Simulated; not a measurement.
Data:

A slab with vacuum along the third vector:

```yaml
crystal:
  lattice:
    - [4.06279, 0.00000, 0.00000]
    - [0.00000, 4.06279, 0.00000]
    - [0.00000, 0.00000, 27.50000]
  atoms:
    - { symbol: As, position: [0.00000, 0.50000, 0.29156] }
    - { symbol: Ga, position: [0.50000, 0.50000, 0.34215] }
    - { symbol: As, position: [0.50000, 0.00000, 0.39585] }
    - { symbol: Ga, position: [0.00000, 0.00000, 0.44739] }
    - { symbol: As, position: [0.00000, 0.50000, 0.50000] }
    - { symbol: Ga, position: [0.50000, 0.50000, 0.55261] }
    - { symbol: As, position: [0.50000, 0.00000, 0.60415] }
    - { symbol: Ga, position: [0.00000, 0.00000, 0.65785] }
    - { symbol: As, position: [0.00000, 0.50000, 0.70844] }
```

Slab: 9 atoms, As5Ga4, 11.5 Å thick at the start; k 6x6x1, smearing 0.025 eV, dipole-corrected; all atoms relaxed; symmetry of the start imposed; spin-polarised from one start with parallel moments (other orders not tried), no spin-orbit, no U. The slab shows no gap on its mesh. The starting moment vanished.

Task: Predict the ionisation potential (bulk valence edge below the top vacuum level) from the program with PBE.

Result: 5.49 eV

Task: What work function of the top face does PBE give?

Result: 5.75 eV
